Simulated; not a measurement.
# BeTe: response to strain

Consider BeTe in the zinc blende structure (space group F-43m, No. 216).

```
CELL_PARAMETERS angstrom
      0.00000     2.83176     2.83176
      2.83176     0.00000     2.83176
      2.83176     2.83176     0.00000
ATOMIC_POSITIONS crystal
  Be 0.00000 0.00000 0.00000
  Te 0.25000 0.25000 0.25000
```

Cartesian axes are those of the cell as printed.

Strains are applied to the cell and any free atomic positions relax; under biaxial strain the out-of-plane vector relaxes too.

Calculations: PBE, PAW, 420 eV (no spin-orbit coupling).

Notes on the quantities. energy relative to the base: free energy F.

```json
[
 {"biaxial strain, plane normal [111], relaxed out of plane (%)": "0", "energy relative to the base (meV/atom)": "0.0"},
 {"biaxial strain, plane normal [111], relaxed out of plane (%)": "0.42", "energy relative to the base (meV/atom)": "0.3"},
 {"biaxial strain, plane normal [111], relaxed out of plane (%)": "0.83", "energy relative to the base (meV/atom)": "1.3"},
 {"biaxial strain, plane normal [111], relaxed out of plane (%)": "1.25", "energy relative to the base (meV/atom)": "2.9"},
 {"biaxial strain, plane normal [111], relaxed out of plane (%)": "1.67", "energy relative to the base (meV/atom)": "?"},
 {"biaxial strain, plane normal [111], relaxed out of plane (%)": "2.08", "energy relative to the base (meV/atom)": "7.9"},
 {"biaxial strain, plane normal [111], relaxed out of plane (%)": "2.5", "energy relative to the base (meV/atom)": "11.4"}
]
```

Question: Fit ΔE = Aε² + Bε³ (ε in %) to the rows shown and predict the withheld row.

Answer: Least squares on the printed values gives A = 1.87 and B = -0.020 meV/atom (largest residual 0.0 meV/atom); this predicts 5.1 meV/atom, and the run gives 5.2 meV/atom, in agreement.

Whether these cells are dynamically stable was not tested.
